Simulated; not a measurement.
The reference is Ga$_{2}$Cu (space group P4/mmm, No. 123; a = 2.8031 Å, c = 5.7425 Å; relaxed with 0.1 eV smearing). Axes: x, y, z lie along a, b, c of the conventional cell.

Structures relaxed with PBEsol (plane waves to 420 eV, PAW, spin-orbit coupling left out).

Base:

Simulated powder pattern, Cu Kα, λ = 1.54184 Å (kinematic, ideal powder, no thermal factors, no anomalous dispersion; the 10 strongest lines at most, above 2 %, up to 2θ = 90°):

| 2θ (°) | I/Imax (%) | hkl |
|---|---|---|
| 15.43 | 14 | (001) |
| 31.93 | 19 | (100) |
| 35.64 | 48 | (101) |
| 45.21 | 100 | (102) |
| 45.78 | 54 | (110) |
| 47.50 | 13 | (003) |
| 66.74 | 17 | (200) |
| 68.10 | 16 | (113) |
| 83.07 | 10 | (114) |
| 84.29 | 29 | (212) |

After one change:

Simulated powder pattern, Cu Kα, λ = 1.54184 Å (kinematic, ideal powder, no thermal factors, no anomalous dispersion; the 10 strongest lines at most, above 2 %, up to 2θ = 90°):

```csv
2θ (°),I/Imax (%)
15.26,13
32.53,19
36.11,50
45.40,100
46.67,53
46.94,15
68.13,16
68.34,18
82.97,9.7
85.72,29
```

Name the change that was made.
(A) biaxial strain +1.05 %, plane normal [001], relaxed out of plane
(B) isotropic strain −0.68 %
(C) uniaxial strain ε_yy = −0.34 %
(D) biaxial strain −1.80 %, plane normal [001], relaxed out of plane

D, biaxial strain −1.80 %, plane normal [001], relaxed out of plane. Its volume per atom is 14.67 Å³ against 15.04 Å³, and its space group is P4/mmm (No. 123).

Stability against distortions was not tested. The final runs are not spin-polarised.

The program is a code for electronic structure.
